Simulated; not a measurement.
**TeO2 (P4₁2₁2, No. 92)**

Calculation: r²SCAN (plane waves, PAW).

Run with plane-wave cutoff 500 eV, 8×8×6 k mesh (along the axes of the cell as run), Fermi–Dirac smearing 0.05 eV, scalar-relativistic PAW data made under PBE.

Cell: relaxed at this level.

```json
{
  "equilibrium_volume_per_atom": "15.07 Å³/atom",
  "lattice_constant_a": "4.845 Å",
  "c axis length": "7.703 Å",
  "band_gap": "3.44 eV (on the SCF k mesh)"
}
```

Spin–orbit coupling is not included.

The program is a code for electronic structure.
